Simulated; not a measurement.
Start of a relaxation of MgS/ZnSe zinc blende (001) superlattice Mg6Zn6S7Se5 on Ge, with like interfaces (MgS held in this type, which need not be the stable form):

```
CELL_PARAMETERS angstrom
      4.07765     0.00000     0.00000
      0.00000     4.07765     0.00000
      0.00000     0.00000    34.07959
ATOMIC_POSITIONS crystal
  Mg 0.00000 0.00000 0.04144
  S  0.50000 0.00000 0.08288
  Mg 0.50000 0.50000 0.12432
  S  0.00000 0.50000 0.16575
  Mg 0.00000 0.00000 0.20719
  S  0.50000 0.00000 0.24863
  Mg 0.50000 0.50000 0.29007
  S  0.00000 0.50000 0.33151
  Mg 0.00000 0.00000 0.37295
  S  0.50000 0.00000 0.41438
  Mg 0.50000 0.50000 0.45582
  S  0.00000 0.50000 0.49726
  Zn 0.00000 0.00000 0.53895
  Se 0.50000 0.00000 0.58088
  Zn 0.50000 0.50000 0.62282
  Se 0.00000 0.50000 0.66476
  Zn 0.00000 0.00000 0.70669
  Se 0.50000 0.00000 0.74863
  Zn 0.50000 0.50000 0.79057
  Se 0.00000 0.50000 0.83250
  Zn 0.00000 0.00000 0.87444
  Se 0.50000 0.00000 0.91638
  Zn 0.50000 0.50000 0.95831
  S  0.00000 0.50000 0.00000
```

Calculation: PBE (plane waves to 420 eV, PAW). Scalar-relativistic, without spin–orbit coupling. Its k-point mesh 6×6×1, Fermi–Dirac width 0.01 eV.

Held fixed: cell quantities a, b, angles; free forces relaxed under 0.02 eV/Å.

**Question.** What does it relax into, and how much energy is released?

**Answer.** The energy falls by 0.102 eV, and the end has space group P-4m2, which the start had and the run cannot lower.

```
CELL_PARAMETERS angstrom
      4.07765     0.00000     0.00000
      0.00000     4.07765     0.00000
      0.00000     0.00000    33.55177
ATOMIC_POSITIONS crystal
  Mg 0.00000 0.00000 0.04000
  S  0.50000 0.00000 0.08169
  Mg 0.50000 0.50000 0.12342
  S  0.00000 0.50000 0.16516
  Mg 0.00000 0.00000 0.20689
  S  0.50000 0.00000 0.24863
  Mg 0.50000 0.50000 0.29037
  S  0.00000 0.50000 0.33211
  Mg 0.00000 0.00000 0.37384
  S  0.50000 0.00000 0.41557
  Mg 0.50000 0.50000 0.45726
  S  0.00000 0.50000 0.49885
  Zn 0.00000 0.00000 0.53677
  Se 0.50000 0.00000 0.57905
  Zn 0.50000 0.50000 0.62138
  Se 0.00000 0.50000 0.66381
  Zn 0.00000 0.00000 0.70622
  Se 0.50000 0.00000 0.74863
  Zn 0.50000 0.50000 0.79104
  Se 0.00000 0.50000 0.83346
  Zn 0.00000 0.00000 0.87588
  Se 0.50000 0.00000 0.91821
  Zn 0.50000 0.50000 0.96049
  S  0.00000 0.50000 0.99841
```
